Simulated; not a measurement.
Related cells compared by their Bader charge of F.

Cell A: a slab of Pt (fcc, Fm-3m) cut along (111), 30 atoms, hexagonal cell of 5.62 Å (27.3 Å²), symmetry P-3m1 within 0.02 Å, 17.1 Å thick under 15 Å of vacuum, in-plane vectors held at the crystal's; planes from bottom to top: F | Pt4 × 7 | F; added, foreign or displaced atoms, above the top plane and below the bottom plane: two times F bound to 3 Pt at 2.35 Å; spin state with PBE: run without spin, k-point mesh 10×10×1.
```
CELL_PARAMETERS angstrom
      5.61726     0.00000     0.00000
      2.80863     4.86469     0.00000
      0.00000     0.00000    31.72047
ATOMIC_POSITIONS crystal
  Pt 0.00270 0.00270 0.28343
  Pt 0.16667 0.16667 0.35294
  Pt 0.83556 0.33222 0.42769
  Pt 0.00000 0.00000 0.50000
  Pt 0.16667 0.16667 0.57188
  Pt 0.83413 0.33293 0.64316
  Pt 0.99730 0.99730 0.71657
  Pt 0.00270 0.49460 0.28343
  Pt 0.16587 0.66707 0.35684
  Pt 0.83333 0.83333 0.42812
  Pt 0.00000 0.50000 0.50000
  Pt 0.16444 0.66778 0.57231
  Pt 0.83333 0.83333 0.64706
  Pt 0.99730 0.50540 0.71657
  Pt 0.49460 0.00270 0.28343
  Pt 0.66707 0.16587 0.35684
  Pt 0.33222 0.33222 0.42769
  Pt 0.50000 0.00000 0.50000
  Pt 0.66778 0.16444 0.57231
  Pt 0.33293 0.33293 0.64316
  Pt 0.50540 0.99730 0.71657
  Pt 0.50000 0.50000 0.28510
  Pt 0.66707 0.66707 0.35684
  Pt 0.33222 0.83556 0.42769
  Pt 0.50000 0.50000 0.50000
  Pt 0.66778 0.66778 0.57231
  Pt 0.33293 0.83413 0.64316
  Pt 0.50000 0.50000 0.71490
  F  0.16667 0.16667 0.76946
  F  0.83333 0.83333 0.23054
```

Cell B: a slab of Pt (fcc, Fm-3m) cut along (111), 9 atoms, hexagonal cell of 2.81 Å (6.8 Å²), symmetry P-3m1 within 0.02 Å, 16.8 Å thick under 15 Å of vacuum, in-plane vectors held at the crystal's; planes from bottom to top: F | Pt × 7 | F; added, foreign or displaced atoms, above the top plane and below the bottom plane: two times F bound to 3 Pt at 2.31 Å; spin state with PBE: run without spin, k-point mesh 19×19×1.
```
CELL_PARAMETERS angstrom
      2.80863     0.00000     0.00000
      1.40432     2.43235     0.00000
      0.00000     0.00000    31.72047
ATOMIC_POSITIONS crystal
  Pt 0.00000 0.00000 0.28723
  Pt 0.33333 0.33333 0.35602
  Pt 0.66667 0.66667 0.42748
  Pt 0.00000 0.00000 0.50000
  Pt 0.33333 0.33333 0.57252
  Pt 0.66667 0.66667 0.64398
  Pt 0.00000 0.00000 0.71277
  F  0.33333 0.33333 0.76473
  F  0.66667 0.66667 0.23527
```

Plane-wave PAW calculations with the program, its default PAW set, cutoff 420 eV. The structures are at rest with PBE, within the held lattices. Neutral cells; Fermi-Dirac smearing of at most 0.10 eV in the solids, energies taken to zero width. Larger cells are relaxed from a start prepared with the learned potential CHGNet till forces fall under 0.03 eV/Å, which some starts already meet. Cells are local rest points, mostly with their start's symmetry. The runs are scalar-relativistic, without spin-orbit coupling. No correction for cell size. A dispersion term ran beside these levels; it doesn't touch the electrons. Electrons of density maxima off the nuclei are shared among the atoms. Mean over the atoms, with the range where they differ; positive means electrons lost.

Question: What does PBE give for the Bader charge of F of each cell (e)?

Answer: 
```
cell    PBE
----  -----
A     -0.56
B     -0.49
```

With PBE the value of B exceeds that of A by 0.07 e.
